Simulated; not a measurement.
Consider the energy of the planar defects of cell A: its excess over the perfect crystal divided by two times its cross-section, so a mean of the two. Reaction: 40 W (bcc) → cell A.

Cell A: a periodic cell of W (bcc, Im-3m) with two planar defects parallel to (210), composition W40, 22.7 Å² in cross-section and 29.2 Å long, its in-plane vectors held at the host's; spin state with PBE: run without spin, k-point mesh 11×5×2.
```
W
1.0
    3.18370     0.00000     0.00000
    0.00000     7.11898     0.00000
    0.00000     0.00000    29.20247
W
40
Direct
  0.00000   0.98628   0.02427
  0.00000   0.61510   0.06781
  0.00000   0.22356   0.11413
  0.00000   0.82164   0.16609
  0.00000   0.42035   0.21302
  0.50000   0.31974   0.03538
  0.50000   0.92027   0.09501
  0.50000   0.51971   0.14008
  0.50000   0.12312   0.18912
  0.50000   0.72067   0.23823
  0.00000   0.02202   0.26236
  0.00000   0.62093   0.31050
  0.00000   0.21917   0.36030
  0.00000   0.82356   0.40801
  0.00000   0.42236   0.45339
  0.50000   0.32025   0.28705
  0.50000   0.92155   0.33580
  0.50000   0.52215   0.38279
  0.50000   0.11687   0.43615
  0.50000   0.74448   0.48024
  0.50000   0.38872   0.52427
  0.50000   0.75990   0.56781
  0.50000   0.15144   0.61413
  0.50000   0.55336   0.66609
  0.50000   0.95465   0.71302
  0.00000   0.05526   0.53538
  0.00000   0.45473   0.59501
  0.00000   0.85529   0.64008
  0.00000   0.25188   0.68912
  0.00000   0.65433   0.73823
  0.50000   0.35298   0.76236
  0.50000   0.75407   0.81050
  0.50000   0.15583   0.86030
  0.50000   0.55144   0.90801
  0.50000   0.95264   0.95339
  0.00000   0.05475   0.78705
  0.00000   0.45345   0.83580
  0.00000   0.85285   0.88279
  0.00000   0.25813   0.93615
  0.00000   0.63052   0.98024
```

Reference: W (bcc, Im-3m), 1 atom in the cell, the relaxed perfect crystal repeated, atoms not moved again; spin state with PBE: run without spin, k-point mesh 11×5×50 on the run's own vectors.

Computed with an electronic-structure code (plane waves, PAW), the program's default PAW set, cutoff 420 eV. The structures are at rest with PBE, within the held lattices. Neutral cells; Fermi-Dirac smearing of at most 0.10 eV in the solids, energies taken to zero width. Larger cells are relaxed from a start prepared with the learned potential CHGNet, on a coarser mesh till forces fall under 0.03 eV/Å, which some starts already meet. A dispersion term (D3(BJ), or D4 for r2SCAN) was computed beside these levels and is taken off wherever the name lacks it. Static lattices, no vibrational contributions. No structure search was made; lower ones may exist. Spin-orbit coupling is left out. No correction for cell size. The meshes may leave some tens of mJ/m² unsettled. Cell A has symmetry Pmn2₁ within 0.02 Å and got no random move, so less symmetric positions, which may lie lower, weren't tried. Values are rounded to 10 mJ/m².

### Question
Estimate the value that PBE returns for this input.

### Answer
2600 mJ/m², for 40 W (bcc) → cell A.

The program is a code for electronic structure.
